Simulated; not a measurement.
Take SnO (space group P4/nmm, No. 129; a = 3.769 Å, c = 4.557 Å; layered, stacked along the Cartesian z axis; relaxed with 0.1 eV smearing) as the base.

Level of theory: DFT with PBEsol-D3(BJ), PAW potentials and a 420 eV plane-wave cutoff, spin-orbit coupling left out.

Base values:

- Pressure = 0.0 GPa

Now apply this change: the cell is scaled by 0.9820 in all directions, atoms relaxed at fixed cell.

Q: How does this affect the largest internal atomic displacement?

A: The largest internal atomic displacement is 0.037 Å.

Q: What does the calculation give for the energy relative to the base after the change?

A: The energy increases by 9.1 meV/atom.

Q: Predict the new pressure.

A: The pressure (mean of the normal stresses, compression positive) goes from zero to 3.6 GPa.

The cells carry an imposed strain or load. No phonon test of stability was made. All final runs are without spin polarisation.
